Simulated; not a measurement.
Start of a relaxation of (Hf,Si)O2 alloy cell Hf13O32Si3 (tetragonal zirconia type start), prepared with a machine-learned potential:

```yaml
crystal:
  lattice:
    - [6.84840, 0.00165, -0.00269]
    - [0.00195, 7.71942, 0.11382]
    - [-0.00436, 0.15573, 10.50908]
  atoms:
    - { symbol: Si, position: [0.25104, 0.33267, 0.30351] }
    - { symbol: Hf, position: [0.25011, 0.23691, 0.78015] }
    - { symbol: Si, position: [0.25119, 0.82427, 0.29944] }
    - { symbol: Si, position: [0.25140, 0.80688, 0.73147] }
    - { symbol: Hf, position: [0.75109, 0.17049, 0.22630] }
    - { symbol: Hf, position: [0.75100, 0.32428, 0.74145] }
    - { symbol: Hf, position: [0.75135, 0.66959, 0.22107] }
    - { symbol: Hf, position: [0.75132, 0.82184, 0.72943] }
    - { symbol: Hf, position: [0.00642, 0.92837, 0.00980] }
    - { symbol: Hf, position: [0.00079, 0.07733, 0.51037] }
    - { symbol: Hf, position: [0.99775, 0.42079, 0.01360] }
    - { symbol: Hf, position: [0.00040, 0.57970, 0.51013] }
    - { symbol: Hf, position: [0.49624, 0.92775, 0.01017] }
    - { symbol: Hf, position: [0.50203, 0.07745, 0.51034] }
    - { symbol: Hf, position: [0.50392, 0.42069, 0.01308] }
    - { symbol: Hf, position: [0.50251, 0.57958, 0.50983] }
    - { symbol: O, position: [0.25118, 0.90550, 0.15462] }
    - { symbol: O, position: [0.25154, 0.01353, 0.66047] }
    - { symbol: O, position: [0.25082, 0.41088, 0.15799] }
    - { symbol: O, position: [0.25148, 0.64214, 0.63242] }
    - { symbol: O, position: [0.75034, 0.92271, 0.16366] }
    - { symbol: O, position: [0.75145, 0.07497, 0.65580] }
    - { symbol: O, position: [0.75120, 0.42246, 0.15842] }
    - { symbol: O, position: [0.75184, 0.56383, 0.65183] }
    - { symbol: O, position: [0.25126, 0.96640, 0.41792] }
    - { symbol: O, position: [0.25146, 0.03820, 0.92301] }
    - { symbol: O, position: [0.25119, 0.47321, 0.42140] }
    - { symbol: O, position: [0.25019, 0.44951, 0.90727] }
    - { symbol: O, position: [0.75128, 0.06125, 0.40914] }
    - { symbol: O, position: [0.75094, 0.93297, 0.90896] }
    - { symbol: O, position: [0.75151, 0.53699, 0.40523] }
    - { symbol: O, position: [0.75120, 0.48678, 0.90502] }
    - { symbol: O, position: [0.96518, 0.17088, 0.08778] }
    - { symbol: O, position: [0.02172, 0.31424, 0.60502] }
    - { symbol: O, position: [0.96827, 0.67533, 0.07618] }
    - { symbol: O, position: [0.94923, 0.82432, 0.56883] }
    - { symbol: O, position: [0.53726, 0.17125, 0.08728] }
    - { symbol: O, position: [0.48272, 0.31471, 0.60387] }
    - { symbol: O, position: [0.53381, 0.67473, 0.07626] }
    - { symbol: O, position: [0.55361, 0.82418, 0.56882] }
    - { symbol: O, position: [0.04342, 0.22945, 0.33577] }
    - { symbol: O, position: [0.97738, 0.24559, 0.84878] }
    - { symbol: O, position: [0.04206, 0.72135, 0.32879] }
    - { symbol: O, position: [0.04669, 0.79718, 0.81418] }
    - { symbol: O, position: [0.45869, 0.22912, 0.33545] }
    - { symbol: O, position: [0.52359, 0.24767, 0.84781] }
    - { symbol: O, position: [0.46034, 0.72110, 0.32875] }
    - { symbol: O, position: [0.45606, 0.79667, 0.81430] }
```

The numbers are results of PBE (plane waves to 420 eV, PAW), not measurements. Spin–orbit coupling is left out. Its k-point mesh 3×3×2, Fermi–Dirac width 0.01 eV.

Held fixed: nothing of the cell; free forces relaxed under 0.03 eV/Å.

### Question
What does it relax into, and how much energy is released?

### Answer
The energy falls by 0.088 eV, and the end has space group P1.

```yaml
crystal:
  lattice:
    - [6.86663, 0.00031, -0.00069]
    - [0.00047, 7.74411, 0.10057]
    - [-0.00134, 0.13822, 10.50659]
  atoms:
    - { symbol: Si, position: [0.25116, 0.33051, 0.30308] }
    - { symbol: Hf, position: [0.25085, 0.24006, 0.77710] }
    - { symbol: Si, position: [0.25120, 0.82431, 0.29885] }
    - { symbol: Si, position: [0.25125, 0.80553, 0.73207] }
    - { symbol: Hf, position: [0.75112, 0.17449, 0.22701] }
    - { symbol: Hf, position: [0.75105, 0.32105, 0.74304] }
    - { symbol: Hf, position: [0.75121, 0.67422, 0.22185] }
    - { symbol: Hf, position: [0.75126, 0.81702, 0.73137] }
    - { symbol: Hf, position: [0.00549, 0.93187, 0.00907] }
    - { symbol: Hf, position: [0.99897, 0.07312, 0.51101] }
    - { symbol: Hf, position: [0.99907, 0.42333, 0.01249] }
    - { symbol: Hf, position: [0.00031, 0.57641, 0.50953] }
    - { symbol: Hf, position: [0.49696, 0.93178, 0.00908] }
    - { symbol: Hf, position: [0.50359, 0.07314, 0.51096] }
    - { symbol: Hf, position: [0.50311, 0.42339, 0.01237] }
    - { symbol: Hf, position: [0.50226, 0.57639, 0.50948] }
    - { symbol: O, position: [0.25118, 0.90725, 0.15472] }
    - { symbol: O, position: [0.25126, 0.01155, 0.66110] }
    - { symbol: O, position: [0.25109, 0.41237, 0.15876] }
    - { symbol: O, position: [0.25131, 0.63806, 0.63381] }
    - { symbol: O, position: [0.75100, 0.92636, 0.16248] }
    - { symbol: O, position: [0.75132, 0.07220, 0.65606] }
    - { symbol: O, position: [0.75117, 0.42685, 0.15872] }
    - { symbol: O, position: [0.75140, 0.55927, 0.65112] }
    - { symbol: O, position: [0.25122, 0.96538, 0.41887] }
    - { symbol: O, position: [0.25120, 0.03918, 0.92209] }
    - { symbol: O, position: [0.25125, 0.47332, 0.42020] }
    - { symbol: O, position: [0.25096, 0.45311, 0.90661] }
    - { symbol: O, position: [0.75125, 0.05550, 0.40788] }
    - { symbol: O, position: [0.75118, 0.93841, 0.90754] }
    - { symbol: O, position: [0.75128, 0.53503, 0.40397] }
    - { symbol: O, position: [0.75112, 0.48783, 0.90324] }
    - { symbol: O, position: [0.96420, 0.17527, 0.08804] }
    - { symbol: O, position: [0.02307, 0.31094, 0.60411] }
    - { symbol: O, position: [0.96740, 0.67863, 0.07430] }
    - { symbol: O, position: [0.94887, 0.82030, 0.57054] }
    - { symbol: O, position: [0.53815, 0.17540, 0.08787] }
    - { symbol: O, position: [0.48001, 0.31106, 0.60380] }
    - { symbol: O, position: [0.53485, 0.67857, 0.07431] }
    - { symbol: O, position: [0.55369, 0.82031, 0.57057] }
    - { symbol: O, position: [0.04313, 0.22943, 0.33746] }
    - { symbol: O, position: [0.98037, 0.24733, 0.84945] }
    - { symbol: O, position: [0.04077, 0.72367, 0.32868] }
    - { symbol: O, position: [0.04698, 0.79394, 0.81563] }
    - { symbol: O, position: [0.45920, 0.22932, 0.33734] }
    - { symbol: O, position: [0.52159, 0.24768, 0.84923] }
    - { symbol: O, position: [0.46164, 0.72364, 0.32868] }
    - { symbol: O, position: [0.45550, 0.79386, 0.81568] }
```
